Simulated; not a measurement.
Given:

```
SiC
1.0
    3.07587     0.00000     0.00000
    0.00000     3.07587     0.00000
    1.53794    -1.53794     2.19968
C Si
1 1
Direct
  0.25000   0.25000   0.50000
  0.00000   0.00000   0.00000
```

No spin polarisation.

All numbers come from PBE (PAW, spin-orbit coupling left out), earlier PAW set. k-mesh 13×13×13 (Γ-centred); smearing 0.05 eV (Fermi–Dirac).

Predict the gap character, band gap, valence-band top at Γ and electron mass.


- Gap character = indirect, Γ → X
- Band gap = 1.31 eV
- Valence-band top at Γ (three highest levels, from the VBM) = 0.00, 0.00, -0.08 eV
- Electron mass = 0.67 mₑ along k, 0.23 mₑ across (at X)

The cells carry an imposed strain or load. Effective masses come from finite differences of ±0.01 Å⁻¹. Along k means along the line from Γ to the band edge. Stability against distortions was not tested. The cell was made from SiC in the zinc blende structure (space group F-43m, No. 216) by this change: biaxial strain −0.68 %, plane normal [001], relaxed out of plane.
